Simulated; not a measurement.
A structure of (AlN)15/(GaN)5 zinc blende (110) superlattice on SiC (AlN and GaN held in this type, which need not be the stable form) off equilibrium:

```yaml
crystal:
  lattice:
    - [3.09705, 0.00000, 0.00000]
    - [0.00000, 4.37979, 0.00000]
    - [0.00000, 0.00000, 31.66173]
  atoms:
    - { symbol: Al, position: [0.00000, 0.00000, 0.00000] }
    - { symbol: N, position: [0.50000, 0.25000, 0.00000] }
    - { symbol: Al, position: [0.50000, 0.50000, 0.04929] }
    - { symbol: N, position: [0.00000, 0.75000, 0.04929] }
    - { symbol: Al, position: [0.00000, 0.00000, 0.09858] }
    - { symbol: N, position: [0.50000, 0.25000, 0.09858] }
    - { symbol: Al, position: [0.50000, 0.50000, 0.14786] }
    - { symbol: N, position: [0.00000, 0.75000, 0.14786] }
    - { symbol: Al, position: [0.00000, 0.00000, 0.19715] }
    - { symbol: N, position: [0.50000, 0.25000, 0.19715] }
    - { symbol: Al, position: [0.50000, 0.50000, 0.24644] }
    - { symbol: N, position: [0.00000, 0.75000, 0.24644] }
    - { symbol: Al, position: [0.00000, 0.00000, 0.29573] }
    - { symbol: N, position: [0.50000, 0.25000, 0.29573] }
    - { symbol: Al, position: [0.50000, 0.50000, 0.34502] }
    - { symbol: N, position: [0.00000, 0.75000, 0.34502] }
    - { symbol: Al, position: [0.00000, 0.00000, 0.39431] }
    - { symbol: N, position: [0.50000, 0.25000, 0.39431] }
    - { symbol: Al, position: [0.50000, 0.50000, 0.44359] }
    - { symbol: N, position: [0.00000, 0.75000, 0.44359] }
    - { symbol: Al, position: [0.00000, 0.00000, 0.49288] }
    - { symbol: N, position: [0.50000, 0.25000, 0.49288] }
    - { symbol: Al, position: [0.50000, 0.50000, 0.54217] }
    - { symbol: N, position: [0.00000, 0.75000, 0.54217] }
    - { symbol: Al, position: [0.00000, 0.00000, 0.59146] }
    - { symbol: N, position: [0.50000, 0.25000, 0.59146] }
    - { symbol: Al, position: [0.50000, 0.50000, 0.64075] }
    - { symbol: N, position: [0.00000, 0.75000, 0.64075] }
    - { symbol: Al, position: [0.00000, 0.00000, 0.69003] }
    - { symbol: N, position: [0.50000, 0.25000, 0.69003] }
    - { symbol: Ga, position: [0.50000, 0.50000, 0.74075] }
    - { symbol: N, position: [0.00000, 0.75000, 0.74075] }
    - { symbol: Ga, position: [0.00000, 0.00000, 0.79288] }
    - { symbol: N, position: [0.50000, 0.25000, 0.79288] }
    - { symbol: Ga, position: [0.50000, 0.50000, 0.84502] }
    - { symbol: N, position: [0.00000, 0.75000, 0.84502] }
    - { symbol: Ga, position: [0.00000, 0.00000, 0.89715] }
    - { symbol: N, position: [0.50000, 0.25000, 0.89715] }
    - { symbol: Ga, position: [0.50000, 0.50000, 0.94929] }
    - { symbol: N, position: [0.00000, 0.75000, 0.94929] }
```

Computed with PBE (plane waves to 420 eV, PAW). Scalar-relativistic, without spin–orbit coupling. Its k-point mesh 8×6×1, Fermi–Dirac width 0.01 eV.

### Question
What forces act on the atoms (eV/Å, in the order given), and what is the pressure?

### Answer
```json
[
 {"atom": "Al1", "Fx": "0.000", "Fy": "-0.126", "Fz": "-0.456"},
 {"atom": "N2", "Fx": "0.000", "Fy": "-0.478", "Fz": "0.455"},
 {"atom": "Al3", "Fx": "0.000", "Fy": "-0.059", "Fz": "-0.087"},
 {"atom": "N4", "Fx": "0.000", "Fy": "0.054", "Fz": "-0.041"},
 {"atom": "Al5", "Fx": "0.000", "Fy": "-0.056", "Fz": "-0.010"},
 {"atom": "N6", "Fx": "0.000", "Fy": "0.058", "Fz": "0.001"},
 {"atom": "Al7", "Fx": "0.000", "Fy": "-0.065", "Fz": "-0.001"},
 {"atom": "N8", "Fx": "0.000", "Fy": "0.064", "Fz": "-0.001"},
 {"atom": "Al9", "Fx": "0.000", "Fy": "-0.065", "Fz": "-0.001"},
 {"atom": "N10", "Fx": "0.000", "Fy": "0.065", "Fz": "0.000"},
 {"atom": "Al11", "Fx": "0.000", "Fy": "-0.065", "Fz": "0.000"},
 {"atom": "N12", "Fx": "0.000", "Fy": "0.065", "Fz": "0.000"},
 {"atom": "Al13", "Fx": "0.000", "Fy": "-0.065", "Fz": "0.000"},
 {"atom": "N14", "Fx": "0.000", "Fy": "0.065", "Fz": "0.000"},
 {"atom": "Al15", "Fx": "0.000", "Fy": "-0.065", "Fz": "0.000"},
 {"atom": "N16", "Fx": "0.000", "Fy": "0.065", "Fz": "0.000"},
 {"atom": "Al17", "Fx": "0.000", "Fy": "-0.065", "Fz": "0.000"},
 {"atom": "N18", "Fx": "0.000", "Fy": "0.065", "Fz": "0.000"},
 {"atom": "Al19", "Fx": "0.000", "Fy": "-0.065", "Fz": "0.000"},
 {"atom": "N20", "Fx": "0.000", "Fy": "0.065", "Fz": "0.000"},
 {"atom": "Al21", "Fx": "0.000", "Fy": "-0.065", "Fz": "0.001"},
 {"atom": "N22", "Fx": "0.000", "Fy": "0.065", "Fz": "0.000"},
 {"atom": "Al23", "Fx": "0.000", "Fy": "-0.065", "Fz": "0.001"},
 {"atom": "N24", "Fx": "0.000", "Fy": "0.064", "Fz": "0.001"},
 {"atom": "Al25", "Fx": "0.000", "Fy": "-0.056", "Fz": "0.010"},
 {"atom": "N26", "Fx": "0.000", "Fy": "0.058", "Fz": "-0.001"},
 {"atom": "Al27", "Fx": "0.000", "Fy": "-0.059", "Fz": "0.087"},
 {"atom": "N28", "Fx": "0.000", "Fy": "0.054", "Fz": "0.041"},
 {"atom": "Al29", "Fx": "0.000", "Fy": "-0.126", "Fz": "0.456"},
 {"atom": "N30", "Fx": "0.000", "Fy": "-0.478", "Fz": "-0.455"},
 {"atom": "Ga31", "Fx": "0.000", "Fy": "-0.528", "Fz": "0.449"},
 {"atom": "N32", "Fx": "0.000", "Fy": "1.128", "Fz": "-0.391"},
 {"atom": "Ga33", "Fx": "0.000", "Fy": "-0.642", "Fz": "0.058"},
 {"atom": "N34", "Fx": "0.000", "Fy": "0.650", "Fz": "0.027"},
 {"atom": "Ga35", "Fx": "0.000", "Fy": "-0.642", "Fz": "0.000"},
 {"atom": "N36", "Fx": "0.000", "Fy": "0.642", "Fz": "0.000"},
 {"atom": "Ga37", "Fx": "0.000", "Fy": "-0.642", "Fz": "-0.058"},
 {"atom": "N38", "Fx": "0.000", "Fy": "0.650", "Fz": "-0.027"},
 {"atom": "Ga39", "Fx": "0.000", "Fy": "-0.528", "Fz": "-0.449"},
 {"atom": "N40", "Fx": "0.000", "Fy": "1.128", "Fz": "0.391"}
]
```

Pressure: 3.88 GPa.
